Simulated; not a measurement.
```xyz
5
Lattice="2.9262 0.0000 0.0000 -1.4631 2.5341 0.0000 0.0000 0.0000 12.1226" Properties=species:S:1:pos:R:3 pbc="T T T"
Au     0.0000     0.0000     0.0064
Au     0.0000     3.3788     2.4324
Au     0.0000     1.6894     4.8490
Au     0.0000     0.0000     7.2656
Au     0.0000     3.3788     9.6917
```

Calculation: PBE (plane waves to 420 eV, PAW). Scalar-relativistic, without spin–orbit coupling. Its k-point mesh 27×27×10, Fermi–Dirac width 0.1 eV.

Task: Which polytype is this, and how does it compare with the cubic form?

Result: Au 5H (hccch), stacking ACBAC, hexagonality 40 %, space group P-3m1 (a stacking that need not occur in nature); +2 meV/atom against 3C, layer spacing over a = 0.8286 (ideal 0.8165).
